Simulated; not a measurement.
The reference is HgSe in the zinc blende structure (space group F-43m, No. 216).

```xyz
2
Lattice="0.0000 3.0315 3.0315 3.0315 0.0000 3.0315 3.0315 3.0315 0.0000" Properties=species:S:1:pos:R:3 pbc="T T T"
Hg     0.0000     0.0000     0.0000
Se     1.5157     1.5157     1.5157
```

Cartesian axes are those of the cell as printed.

All numbers come from Kohn–Sham DFT with the LDA functional, run with PAW and 420 eV plane waves, spin-orbit coupling left out.

Before the change:

The pressure comes out as 0.0 GPa, the volume per atom is 27.86 Å³ and the band gap comes out as zero.

It is then changed as follows: biaxial strain −0.83 %, plane normal [111], relaxed out of plane (Cartesian); in-plane vectors clamped, the third vector and the atoms free.

**Question.** Predict the new energy relative to the base.

**Answer.** The energy rises by 1.1 meV/atom.

**Question.** Estimate the effect on the pressure.

**Answer.** The pressure (mean of the normal stresses, compression positive) goes from zero to 0.5 GPa.

**Question.** What happens to the volume per atom?

**Answer.** The volume per atom drops by 0.24 Å³ (27.86 Å³ → 27.62 Å³).

**Question.** What happens to the band gap?

**Answer.** The band gap remains zero.

The mesh was chosen for an insulator and is coarse for the gapless case. Spin-orbit coupling, missing from the scalar runs, can matter with Hg. Whether these cells are dynamically stable was not tested. All final runs are without spin polarisation. The zero gap of unstrained HgSe agrees with its known nature as a semimetal with inverted bands.
